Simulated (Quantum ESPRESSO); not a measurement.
## A self-consistent single point of AlInCu2S4 (I-4, 8 atoms in the cell) with Quantum ESPRESSO

Method of the run: LDA (PZ), GBRV 1.5 ultrasoft (LDA) pseudopotentials (plane waves; Quantum ESPRESSO).

This input was run:

```fortran
&control
  calculation = 'scf',
  prefix = 'AlIn(CuS2)2',
  outdir = './tmp/',
  pseudo_dir = './',
  tprnfor = .true.,
  tstress = .true.,
/
&system
  ibrav = 7,
  celldm(1) = 10.3451355939,
  celldm(3) = 1.980374140775,
  nat = 8,
  ntyp = 4,
  ecutwfc = 50,
  ecutrho = 400,
  occupations = 'smearing',
  smearing = 'fd',
  degauss = 0.0036749,
/
&electrons
  conv_thr = 1.0d-10,
/
ATOMIC_SPECIES
Al    26.9815  al_lda_v1.uspp.F.UPF
In   114.8180  in_lda_v1.4.uspp.F.UPF
Cu    63.5460  cu_lda_v1.2.uspp.F.UPF
S     32.0600  s_lda_v1.4.uspp.F.UPF
ATOMIC_POSITIONS crystal
Al   -0.5000000000    0.2500000000    0.7500000000
In    0.0000000000    0.5000000000    0.5000000000
Cu   -0.5000000000    0.7500000000    0.2500000000
Cu    0.0000000000    0.0000000000    0.0000000000
S    -0.4743100000    0.1093200000    0.0985700000
S    -0.9892500000    0.3649900000    0.8906800000
S    -0.5256900000    0.6242600000    0.6350100000
S    -0.0107500000    0.9014300000    0.3757400000
K_POINTS automatic
5 5 5  0 0 0
```

The program printed (abridged):

```
     G-vector sticks info
     --------------------
     sticks:   dense  smooth     PW     G-vecs:    dense   smooth      PW
     Sum        3781    1897    543               148029    52435    7953

     bravais-lattice index     =            7
     lattice parameter (alat)  =      10.3451  a.u.
     unit-cell volume          =    1096.2909 (a.u.)^3
     number of atoms/cell      =            8
     number of atomic types    =            4
     number of electrons       =        78.00
     number of Kohn-Sham states=           47
     kinetic-energy cutoff     =      50.0000  Ry
     charge density cutoff     =     400.0000  Ry
     scf convergence threshold =      1.0E-10
     mixing beta               =       0.7000
     number of iterations used =            8  plain     mixing
     Exchange-correlation=  SLA  PZ   NOGX NOGC
                           (   1   1   0   0   0   0   0)

     crystal axes: (cart. coord. in units of alat)
               a(1) = (   0.500000  -0.500000   0.990187 )
               a(2) = (   0.500000   0.500000   0.990187 )
               a(3) = (  -0.500000  -0.500000   0.990187 )

     reciprocal axes: (cart. coord. in units 2 pi/alat)
               b(1) = (  1.000000 -1.000000  0.000000 )
               b(2) = (  0.000000  1.000000  0.504955 )
               b(3) = ( -1.000000  0.000000  0.504955 )

     ./al_lda_v1.uspp.F.UPF
     Pseudo is Ultrasoft + core correction, Zval =  3.0
     Using radial grid of  893 points,  3 beta functions with:
     Q(r) pseudized with  8 coefficients,  rinner =    0.900   0.900   0.900
                                                       0.900   0.900

     ./in_lda_v1.4.uspp.F.UPF
     Pseudo is Ultrasoft + core correction, Zval = 13.0
     Using radial grid of  889 points,  6 beta functions with:
     Q(r) pseudized with  6 coefficients,  rinner =    1.400   1.400   1.400
                                                       1.400   1.400

     ./cu_lda_v1.2.uspp.F.UPF
     Pseudo is Ultrasoft + core correction, Zval = 19.0
     Using radial grid of  867 points,  6 beta functions with:
     Q(r) pseudized with  8 coefficients,  rinner =    1.150   1.150   1.150
                                                       1.150   1.150

     ./s_lda_v1.4.uspp.F.UPF
     Pseudo is Ultrasoft + core correction, Zval =  6.0
     Using radial grid of  907 points,  6 beta functions with:
     Q(r) pseudized with  8 coefficients,  rinner =    1.300   1.300   1.300
                                                       1.300   1.300

     atomic species   valence    mass     pseudopotential
     Al                3.00    26.98150     Al( 1.00)
     In               13.00   114.81800     In( 1.00)
     Cu               19.00    63.54600     Cu( 1.00)
     S                 6.00    32.06000     S ( 1.00)

      4 Sym. Ops. (no inversion) found

   Cartesian axes

     site n.     atom                  positions (alat units)
         1        Al     tau(   1) = (  -0.5000000   0.0000000   0.4950935  )
         2        In     tau(   2) = (   0.0000000   0.0000000   0.9901871  )
         3        Cu     tau(   3) = (   0.0000000   0.5000000   0.4950935  )
         4        Cu     tau(   4) = (   0.0000000   0.0000000   0.0000000  )
         5        S      tau(   5) = (  -0.2317800   0.2425300  -0.2638056  )
         6        S      tau(   6) = (  -0.7574700   0.2317800   0.2638056  )
         7        S      tau(   7) = (  -0.2682200   0.2574700   0.7263814  )
         8        S      tau(   8) = (   0.2574700   0.2682200   1.2539927  )

     number of k points=    21  Fermi-Dirac smearing, width (Ry)=  0.0037
                       cart. coord. in units 2pi/alat
        k(    1) = (   0.0000000   0.0000000   0.0000000), wk =   0.0160000
        k(    2) = (  -0.2000000   0.0000000   0.1009910), wk =   0.1280000
        k(    3) = (  -0.4000000   0.0000000   0.2019820), wk =   0.1280000
   [... 18 lines left out ...]

     Dense  grid:   148029 G-vectors     FFT dimensions: (  81,  81,  81)

     Smooth grid:    52435 G-vectors     FFT dimensions: (  60,  60,  60)

     Initial potential from superposition of free atoms

     starting charge      74.4977, renormalised to      78.0000

     Self-consistent Calculation

     iteration #  1     ecut=    50.00 Ry     beta= 0.70
     Davidson diagonalization with overlap
     ethr =  1.00E-02,  avg # of iterations =  5.0

     total energy              =   -1022.23998574 Ry
     estimated scf accuracy    <      26.64877446 Ry

     iteration #  2     ecut=    50.00 Ry     beta= 0.70
     Davidson diagonalization with overlap
     ethr =  1.00E-02,  avg # of iterations =  3.3

     total energy              =   -1037.82982494 Ry
     estimated scf accuracy    <      88.76754297 Ry

     iteration #  3     ecut=    50.00 Ry     beta= 0.70
     Davidson diagonalization with overlap
     ethr =  1.00E-02,  avg # of iterations =  2.7

     total energy              =   -1044.35108832 Ry
     estimated scf accuracy    <      11.46968574 Ry

   [... 17 blocks of this kind left out ...]

     iteration # 21     ecut=    50.00 Ry     beta= 0.70
     Davidson diagonalization with overlap
     ethr =  1.18E-11,  avg # of iterations =  3.0

     total energy              =   -1043.59800848 Ry
     estimated scf accuracy    <          2.7E-09 Ry

     iteration # 22     ecut=    50.00 Ry     beta= 0.70
     Davidson diagonalization with overlap
     ethr =  3.42E-12,  avg # of iterations =  3.7

     End of self-consistent calculation

          k = 0.0000 0.0000 0.0000 (  6531 PWs)   bands (ev):

  -103.5809-103.5693 -61.4604 -61.4475 -61.4375 -61.4375 -61.4275 -61.4275
    -7.9414  -7.9414  -7.9372  -7.6706  -7.6535  -7.1568  -5.5325  -5.5200
    -5.5200   0.1584   1.2234   2.0387   2.2924   2.4657   2.7218   2.7218
     3.4530   3.4530   3.7780   3.7784   3.7784   5.1269   5.1814   5.2949
     5.5430   5.5430   5.5476   5.6662   6.8727   6.8727   6.9167   7.5059
     9.1167   9.7820  11.1116  11.1117  11.9486  12.0242  12.0243

          k =-0.2000 0.0000 0.1010 (  6556 PWs)   bands (ev):

  -103.5809-103.5693 -61.4604 -61.4475 -61.4375 -61.4375 -61.4275 -61.4275
    -7.9556  -7.9463  -7.9413  -7.6696  -7.6527  -6.9975  -5.6404  -5.5851
    -5.5544   0.2788   1.1296   1.9381   2.2203   2.5473   2.8666   2.9579
     3.3196   3.4534   3.5881   3.7547   3.8355   5.1735   5.2851   5.3196
     5.4118   5.4831   5.7098   5.7392   6.3173   6.6339   6.8564   8.3688
     9.6096  10.1399  10.5719  10.8561  11.5856  12.0180  12.1321

   [... 19 blocks of this kind left out ...]

     the Fermi energy is     7.2553 ev

!    total energy              =   -1043.59800848 Ry
     estimated scf accuracy    <          9.5E-11 Ry
     smearing contrib. (-TS)   =      -0.00000598 Ry
     internal energy E=F+TS    =   -1043.59800250 Ry

     The total energy is F=E-TS. E is the sum of the following terms:
     one-electron contribution =    -897.12275302 Ry
     hartree contribution      =     483.62442136 Ry
     xc contribution           =    -151.67590088 Ry
     ewald contribution        =    -478.42376996 Ry

     convergence has been achieved in  22 iterations

     Forces acting on atoms (cartesian axes, Ry/au):

     atom    1 type  1   force =    -0.00000000    0.00000000    0.00000000
     atom    2 type  2   force =     0.00000000    0.00000000    0.00000000
     atom    3 type  3   force =     0.00000000    0.00000000    0.00000000
     atom    4 type  3   force =     0.00000000    0.00000000    0.00000000
     atom    5 type  4   force =    -0.00389447   -0.01246782    0.00589774
     atom    6 type  4   force =    -0.01246782    0.00389447   -0.00589774
     atom    7 type  4   force =     0.00389447    0.01246782    0.00589774
     atom    8 type  4   force =     0.01246782   -0.00389447   -0.00589774

     Total force =     0.028663     Total SCF correction =     0.000012

          total   stress  (Ry/bohr**3)                   (kbar)     P=      -56.92
  -0.00039251   0.00000000   0.00000000          -57.74        0.00        0.00
  -0.00000000  -0.00039251  -0.00000000           -0.00      -57.74       -0.00
   0.00000000  -0.00000000  -0.00037568            0.00       -0.00      -55.27

   JOB DONE.
```

The run converged in 22 iterations.

The starting cell comes from a database of computed structures (which also holds hypothetical and non-ambient phases and stackings), without a prior relaxation at this level. With a pressure of about -6 GPa the cell is away from its equilibrium volume at this level.

Cost on one core of a shared machine: roughly 9 min.
